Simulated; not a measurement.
# Report: zincblende SiC (F-43m), uniaxial stress along [110]

Cell and atoms are relaxed with PBEsol to each stress (compression positive); bands and masses by PBEsol with spin-orbit coupling, rigid bands (plane waves, PAW). Strains are changes of length against the unloaded cell.

```xyz
2
Lattice="0.0000 2.1784 2.1784 2.1784 0.0000 2.1784 2.1784 2.1784 0.0000" Properties=species:S:1:pos:R:3 pbc="T T T"
Si     1.0892     1.0892     1.0892
C      0.0000     0.0000     0.0000
```

```json
[
 {"stress (GPa)": "-2.00", "strain [110] (%)": "0.44", "strain [1−10] (%)": "0.03", "strain [00−1] (%)": "-0.17", "gap (eV)": "1.203", "mean mₑ*": "0.30"},
 {"stress (GPa)": "-1.00", "strain [110] (%)": "0.22", "strain [1−10] (%)": "0.01", "strain [00−1] (%)": "-0.08", "gap (eV)": "1.222", "mean mₑ*": "0.30"},
 {"stress (GPa)": "0", "strain [110] (%)": "0", "strain [1−10] (%)": "0", "strain [00−1] (%)": "0", "gap (eV)": "1.239", "mean mₑ*": "0.30"},
 {"stress (GPa)": "1.00", "strain [110] (%)": "-0.22", "strain [1−10] (%)": "-0.01", "strain [00−1] (%)": "0.08", "gap (eV)": "1.220", "mean mₑ*": "0.30"},
 {"stress (GPa)": "2.00", "strain [110] (%)": "-0.43", "strain [1−10] (%)": "-0.03", "strain [00−1] (%)": "0.16", "gap (eV)": "1.200", "mean mₑ*": "0.30"}
]
```

[110] is the direction of the load. Masses are conductivity masses at 300 K in electron masses, harmonic means over x, y and z.

Task: From the two loads next to zero, find the Young modulus and the ratio of transverse to axial strain, taking [1−10].

Result: Between -1.00 and 1.00 GPa the strain along [110] changes by -0.44 % and that along [1−10] by -0.02 %. The modulus is 2.00/0.0044 = 450 GPa and the ratio of the strains about +0.05 (PBEsol, atoms relaxed). Both lengths change the same way, so the Poisson ratio, which is minus this ratio, is slightly negative for this pair of directions.

Task: How fast does the gap move on either side of zero load?

Result: Under tension, (1.203 − 1.239) eV over -2.00 GPa = 18 meV/GPa, or about -8.2 eV per unit strain; under compression, (1.200 − 1.239) eV over 2.00 GPa = -20 meV/GPa, or about 9.1 eV per unit strain. The two slopes part by 38 meV/GPa; gaps are resolved to about 0.01 eV, which allows 10 meV/GPa, so they differ, even in sign: the gap has a turning point near zero load.

Masses are those of dilute carriers in rigid bands with one relaxation time, without polarons. Third decimals of gaps are kept for the arithmetic. Every relaxation keeps the zincblende phase (space group Imm2 under this load), so a transition, a distortion that breaks the symmetry or fracture can't show.
